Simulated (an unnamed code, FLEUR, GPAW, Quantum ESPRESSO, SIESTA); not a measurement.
One structure in several programs: Ti3Nb (Amm2, 4 atoms in the cell)

Self-consistent single point.

```xyz
4
Lattice="9.0470 0.0000 0.0000 0.0000 1.6060 2.4104 0.0000 -1.6060 2.4104" Properties=species:S:1:pos:R:3 pbc="T T T"
Ti     0.0000     0.0000     0.8806
Ti     2.2477     0.0000     3.8149
Ti     6.7993     0.0000     3.8149
Nb     4.5235     0.0000     1.1312
```

Shared settings, as the unnamed code writes them: kpoints.mp_grid.grid = 2 5 5; scf.occupations.method = fermi_dirac; scf.occupations.width = 0.1 eV. Potentials and cutoffs stand in the table.

```json
[
 {"code": "SIESTA", "model": "LDA PW92, numerical atomic orbitals DZP, PseudoDojo LDA standard norm-conserving potentials (rewritten from UPF to PSML)", "pressure (GPa)": "-9.58", "largest force (eV/Å)": "0.179", "cutoff": "grid 400 Ry"},
 {"code": "Quantum ESPRESSO", "model": "LDA (PW92), PseudoDojo standard norm-conserving (LDA) pseudopotentials", "pressure (GPa)": "-8.71", "largest force (eV/Å)": "0.144", "cutoff": "85 Ry"},
 {"code": "unnamed code", "model": "LDA (PW92), PAW files made with PBE", "pressure (GPa)": "-8.81", "largest force (eV/Å)": "0.145", "cutoff": "default"},
 {"code": "FLEUR", "model": "LDA (Vosko-Wilk-Nusair), all-electron FLAPW (FLEUR), scalar-relativistic valence", "pressure (GPa)": "–", "largest force (eV/Å)": "0.142", "cutoff": "Kmax 4.1 1/bohr"},
 {"code": "GPAW", "model": "LDA (Perdew-Wang 92), GPAW PAW datasets LDA (gpaw-data 1.0.1)", "pressure (GPa)": "-8.79", "largest force (eV/Å)": "0.139", "cutoff": "850 eV"}
]
```

Size of the force on each atom (eV/Å): Sizes of forces hide their directions.

| code | Ti1 | Ti2 | Ti3 | Nb4 |
|---|---|---|---|---|
| SIESTA | 0.028 | 0.076 | 0.076 | 0.179 |
| Quantum ESPRESSO | 0.031 | 0.063 | 0.063 | 0.144 |
| unnamed code | 0.031 | 0.064 | 0.064 | 0.145 |
| FLEUR | 0.033 | 0.059 | 0.059 | 0.142 |
| GPAW | 0.032 | 0.073 | 0.073 | 0.139 |

A dash marks a value that a program does not give, or that is left out as unsure.

On the unnamed code's run: spin polarisation is off.

The spread over the programs that give each value: pressure within 0.87 GPa; largest force within 0.040 eV/Å.

SIESTA uses small atom-centred bases, whose incompleteness enters pressures, forces and empty levels differently from a plane-wave cutoff. FLEUR treats all electrons, but the usual bases taken here (sphere radii, linearisation, local orbitals, empty states) were not tested for convergence, so the values are no reference for the others. The unnamed code's pressure is given at a fixed set of plane waves, as the other plane-wave codes print theirs.

On the base mesh (3 10 10) the same programs gave: the unnamed code pressure -8.73 GPa; Quantum ESPRESSO pressure -8.63 GPa; GPAW pressure -8.71 GPa; SIESTA pressure -9.55 GPa.

The starting cell comes from a database of computed structures (which also holds hypothetical and non-ambient phases and stackings), without a prior relaxation at this level.

Left out of this page: CP2K (on another mesh); Elk (not drawn, or without a comparable value).

Keys are those of the unnamed code.
